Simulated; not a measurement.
**Ni, response to strain**

Base system: Ni in the hcp (Mg type) structure (space group P6_3/mmc, No. 194; a = 2.454 Å, c = 4.044 Å; ferromagnetic; relaxed with 0.1 eV smearing). Axes: x lies along a and z along c of the hexagonal cell.

Strains are applied to the cell and any free atomic positions relax; under biaxial strain the out-of-plane vector relaxes too.

Calculations: plane-wave PAW DFT at the r2SCAN level (unnamed code 500 eV), no spin-orbit coupling.

Notes on the quantities. pressure: mean of the normal stresses, compression positive.

```tsv
variant	pressure	shortest interatomic distance	largest site moment	space group
base	0.0 GPa	2.454 Å	0.79 μB	P6_3/mmc (No. 194)
biaxial strain −1.67 %, plane normal [001], relaxed out of plane	5.4 GPa	2.413 Å	0.77 μB	P6_3/mmc (No. 194)
biaxial strain −1.38 %, plane normal [001], relaxed out of plane	4.3 GPa	2.420 Å	0.77 μB	P6_3/mmc (No. 194)
biaxial strain −0.95 %, plane normal [001], relaxed out of plane	2.9 GPa	2.430 Å	0.78 μB	P6_3/mmc (No. 194)
biaxial strain −0.63 %, plane normal [001], relaxed out of plane	1.9 GPa	2.438 Å	0.78 μB	P6_3/mmc (No. 194)
isotropic strain −0.33 %	2.2 GPa	2.446 Å	0.78 μB	P6_3/mmc (No. 194)
isotropic strain +3.33 %	-16.8 GPa	2.535 Å	0.83 μB	P6_3/mmc (No. 194)
uniaxial strain ε_yy = −0.26 %	0.6 GPa	2.449 Å	0.78 μB	Cmcm (No. 63)
uniaxial strain ε_zz = +2.41 %	-4.6 GPa	2.454 Å	0.79 μB	P6_3/mmc (No. 194)
uniaxial strain ε_zz = +5.62 %	-9.5 GPa	2.454 Å	0.80 μB	P6_3/mmc (No. 194)
```

The magnetic state is the one reached from the starting moments; the real material's order can differ, and small cells can't hold many antiferromagnetic ones. Whether these cells are dynamically stable was not tested. This is not the structure that Ni has at room temperature and ambient pressure.
